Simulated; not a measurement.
Base system: HgSe in the zinc blende structure (space group F-43m, No. 216; a = 6.183 Å).

Level of theory: r2SCAN, no spin-orbit coupling.

For the base:

- Pressure = 0.0 GPa
- Band gap = zero

The change: every lattice vector is shortened by 1.18 %; the atoms relax in the strained cell.

How does this affect the energy relative to the base, pressure and band gap?

The energy goes up by 6.1 meV/atom; the pressure goes from zero to 1.9 GPa; the band gap is still zero.

A case with no gap was solved on a k-mesh chosen for an insulator, which is coarse for it. With Hg present, leaving out spin-orbit coupling can change the band edges. No phonon test of stability was made. All final runs are without spin polarisation. The zero or small gap of HgSe can change with the level of theory.
